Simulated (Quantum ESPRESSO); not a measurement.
**Several settings converged on H2 (P6_3/mmc, 4 atoms in the cell)**

```
H2
1.0
    3.82093     0.00000     0.00000
   -1.91047     3.30902     0.00000
    0.00000     0.00000     5.02143
H
4
Cartesian
  0.00000   2.20602   0.88628
  1.91047   1.10301   4.13515
  1.91047   1.10301   3.39700
  0.00000   2.20602   1.62443
```

Base method: LDA (PZ), GBRV 1.5 ultrasoft (LDA) pseudopotentials (plane waves; Quantum ESPRESSO 7.5).

Base settings: ecutwfc = 40 Ry; ecutrho = 200 Ry; occupations = fixed; potentials = {H: h_lda_v1.4.uspp.F.UPF}; K_POINTS = automatic 8 8 5 0 0 0; nbnd = 8; conv_thr = 1e-09 Ry; mixing_beta = 0.3.

**Zone-centre phonons against the cutoff**

In this ladder: ph.x.tr2_ph = 1e-14; ph.x.fildyn = dyn.G; ph.x.epsil = true; dynmat.x.fildyn = dyn.G; dynmat.x.asr = crystal. Moved along: ecutrho.

The mesh stays at the base's, so the ladder's end is converged at best in this setting alone.

Frequencies are those of the unrelaxed cell, without the LO-TO term of polar crystals.

Only quantities that move along the ladder and can be compared are tabulated.

```csv
ecutwfc,highest zone-centre frequency (cm⁻¹)
20 Ry,4781.8
24 Ry,4777.3
28 Ry,4776.9
34 Ry,4776.7
40 Ry,4776.3
48 Ry,4776.1
60 Ry,4776.0
```

Coarsest ecutwfc that holds the highest zone-centre frequency within 5 cm⁻¹ of the last step, with all finer ones: 24 Ry; the step before is off by 5.8 cm⁻¹.

**Zone-centre phonons against the SCF threshold**

In this ladder: ph.x.tr2_ph = 1e-14; ph.x.fildyn = dyn.G; ph.x.epsil = true; dynmat.x.fildyn = dyn.G; dynmat.x.asr = crystal.

The mesh stays at the base's, so the ladder's end is converged at best in this setting alone.

Frequencies are those of the unrelaxed cell, without the LO-TO term of polar crystals.

Only quantities that move along the ladder and can be compared are tabulated.

| conv_thr | highest zone-centre frequency (cm⁻¹) |
|---|---|
| 7.3e-05 Ry | 4774.2 |
| 7.3e-07 Ry | 4776.1 |
| 7.3e-09 Ry | 4776.3 |
| 7.3e-11 Ry | 4776.3 |
| 7.3e-13 Ry | 4776.3 |

Coarsest conv_thr that holds the highest zone-centre frequency within 1 cm⁻¹ of the last step, with all finer ones: 7.3e-07 Ry; the step before is off by 2.1 cm⁻¹.

**The force threshold of a relaxation**

On H2 (P3m1, 4 atoms in the cell): one atom moved by 0.15 angstrom.

In this ladder: calculation = relax; tprnfor = default; tstress = default.

The mesh stays at the base's, so the ladder's end is converged at best in this setting alone.

Only quantities that move along the ladder and can be compared are tabulated.

| forc_conv_thr | largest force left (eV/Å) | relaxation steps |
|---|---|---|
| 0.0078 Ry/bohr | 0.0117 | 6 |
| 0.0039 Ry/bohr | 0.0117 | 6 |
| 0.0019 Ry/bohr | 0.0117 | 6 |
| 0.0012 Ry/bohr | 0.0117 | 6 |
| 0.00078 Ry/bohr | 0.0117 | 6 |
| 0.00039 Ry/bohr | 0.0016 | 7 |
| 0.00019 Ry/bohr | 0.0016 | 7 |
| 7.8e-05 Ry/bohr | 0.0016 | 7 |
| 3.9e-05 Ry/bohr | 0.0008 | 9 |

Coarsest forc_conv_thr that holds the largest force left within 0.01 eV/Å of the last step, with all finer ones: 0.00039 Ry/bohr; the step before is off by 0.011 eV/Å.

On the base run: the starting cell comes from a database of computed structures (which also holds hypothetical and non-ambient phases and stackings), without a prior relaxation at this level. Its lattice was rescaled by up to half a per cent. In the base run, forces exceed 1 eV/Å.
